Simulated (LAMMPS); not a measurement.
Dislocation glide with the stress varied; first case: a periodic row of edge dislocations in W (bcc), 139 Å apart on the (-110) plane, under a shear stress of 50 MPa at 300 K (12726 atoms).

Model: classical MD, pair style eam/alloy, file W_zhou.eam.alloy, run in LAMMPS.

| stress (MPa) | speed | drag |
|---|---|---|
| 50 | 158 ± 6 m/s | 8.7e-5 Pa s |
| 100 | 431 ± 4 m/s | 6.4e-5 Pa s |
| 200 | 552 ± 2 m/s | 9.9e-5 Pa s |
| 400 | 700 ± 8 m/s | 0.00016 Pa s |

Errors shown are sampling errors alone.
